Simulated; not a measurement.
Worked calculations on one periodic cell of amorphous Mg24Te24: Mg24Te24, 48 atoms, volume 1354.7 Å³, made by a melt-quench on the CHGNet potential and relaxed with DFT. It is a model cell: composition and starting density were chosen by hand, and all elements were melted together. Cycles of charging were run to anneal it. Method: PBE-D3(BJ), scalar-relativistic without spin-orbit coupling, PAW (unnamed code default set, large-core Te) (plane waves to 420 eV). Sampling: a 2×2×2 Γ-centred mesh; Fermi-Dirac width 0.05 eV; no spin polarisation. Its volume was relaxed, its shape was free, and it stands at a mean pressure of 0.1 GPa with stress components up to 0.1 GPa; the relaxation ran on one k-point at (1/4, 1/4, 1/4). Its density went from a set 3.70 to 4.47 g/cm³. The cell is small and was quenched far faster than a real film, so it is one sample of the glass.

Total energies at the same level (extrapolated to zero smearing): the glass cell -164904.011 eV at 0.1 GPa; MgTe (P6_3mc), relaxed, -13742.3342 eV for 4 atoms.

Problem. How much energy would crystallisation to that phase release at 0 K?

Solution. Per atom: -164904.011/48 − (-13742.3342/4) = -3435.5002 − (-3435.5836) = +0.0834 eV. A formula unit has 2 atoms, so this is 2 × 0.0834 = 0.167 eV, or 16 kJ/mol (1 eV = 96.485 kJ/mol). Read it as an upper bound for a slowly cooled glass; no measured value is set beside it.

Four energies for an added electron at PBE on one k-point at (1/4, 1/4, 1/4) (charged cells in a uniform background, spin-polarised): neutral at the neutral geometry -164904.238 eV; charged at the neutral geometry -164897.363 eV; charged and relaxed -164897.453 eV; neutral at the charged geometry -164904.141 eV.

Problem. Find the two relaxation energies and their sum, the reorganisation energy.

Solution. On charging: -164897.363 − (-164897.453) = 0.090 eV. On discharging: -164904.141 − (-164904.238) = 0.097 eV. The sum is 0.187 eV. The carrier's level spreads over 21 of the 48 atoms' worth, more than a fifth of the atoms or a third of the atoms of its main element (six at least), and the sum is small, so it counts as a band carrier, whose relaxation energy shrinks as the cell grows. PBE's self-interaction favours spread-out carriers, so a hybrid can localise more.

Four energies for a hole at PBE on one k-point at (1/4, 1/4, 1/4) (charged cells in a uniform background, spin-polarised): neutral at the neutral geometry -164904.238 eV; charged at the neutral geometry -164909.394 eV; charged and relaxed -164909.503 eV; neutral at the charged geometry -164904.054 eV.

Problem. Find the two relaxation energies and their sum, the reorganisation energy.

Solution. On charging: -164909.394 − (-164909.503) = 0.109 eV. On discharging: -164904.054 − (-164904.238) = 0.184 eV. The sum is 0.293 eV. The carrier's level spreads over 9 of the 48 atoms' worth, so it counts as partly localised, most on one Te atom with neighbours Mg 2.77 Å, Mg 2.81 Å, Mg 2.81 Å, Mg 3.00 Å, Mg 3.06 Å (neutral geometry). The values are uncorrected: the image energy of a point charge in this cell, 2.84 × 14.40 / (2 × 11.1) = 1.8 eV before screening, is screened by electrons alone at the fixed geometry and by ions too after relaxing, and the carrier can be spread before it relaxes, so each term can be off by up to that value times 1/ε∞, some tenths of an eV. PBE's self-interaction favours spread-out carriers, so a hybrid can localise more.
